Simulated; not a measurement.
**What Be on a Li site, symmetric start does to LiCl**

The parent structure is a 16-atom supercell of LiCl in the rock salt structure (space group Fm-3m, No. 225; a = 5.1123 Å) at its relaxed geometry.

The change: a neutral Be on a Li site, symmetric start, atoms relaxed at fixed cell.

Computed with DFT with r2SCAN, PAW potentials and a 500 eV plane-wave cutoff, scalar-relativistic without spin-orbit coupling. Settings: 4×4×4 k-points, 0.01 eV Fermi–Dirac smearing.

The pressure goes from zero to 0.8 GPa and the energy gained by relaxation amounts to 0.02 eV. The largest displacement of a host atom from its site in the perfect cell amounts to 0.03 Å and the mean distance from the defect site to its nearest host atoms grows by 0.03 Å, from 2.56 Å to 2.59 Å.

Other magnetic orders, which the real material may have, were not ruled out. In so small a cell the defect repeats every few ångströms: this is an ordered compound, not a dilute defect. The defect started on the symmetric site and kept its symmetry, so it may sit on a saddle. The defect cell is spin-polarised and ends with 1.0 μB.
